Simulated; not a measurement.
Consider SiO₂ in the rutile structure (space group P4_2/mnm, No. 136).

```
SiO2
1.0
    4.15488     0.00000     0.00000
    0.00000     4.15488     0.00000
    0.00000     0.00000     2.66145
Si O
2 4
Direct
  0.00000   0.00000   0.00000
  0.50000   0.50000   0.50000
  0.30558   0.30558   0.00000
  0.80558   0.19442   0.50000
  0.19442   0.80558   0.50000
  0.69442   0.69442   0.00000
```

The values are results of LDA (plane waves to 420 eV, PAW, no SOC), not measurements.

Strains are applied to the cell and any free atomic positions relax.

One change was made to it. Results:

The band gap rises by 0.93 eV, from 5.81 eV to 6.74 eV; the electron mass becomes 0.26 mₑ along c, 0.86 mₑ across (at Γ) (base: 0.40 mₑ along c, 0.52 mₑ across (at Γ)); the valence-band top at Γ (three highest levels, from the VBM) changes from 0.00, -0.91, -0.91 eV to 0.00, -0.98, -0.98 eV; the hole mass changes from 1.7 mₑ along c, 1.1 mₑ across (at Γ) to 1.5 mₑ along c, 1.0 mₑ across (at Γ).

Task: Which change produced these results?
A. isotropic strain −1.80 %
B. isotropic strain −0.60 %
C. isotropic strain −2.40 %

Result: C, isotropic strain −2.40 %. For comparison, the electron mass in the other runs: isotropic strain −1.80 % gives 0.26 mₑ along c, 0.87 mₑ across (at Γ); isotropic strain −0.60 % gives 0.41 mₑ along c, 0.54 mₑ across (at Γ).

Masses are band curvatures over ±0.01 Å⁻¹ around the edge. Stability against distortions was not tested.

The program is a code for electronic structure.
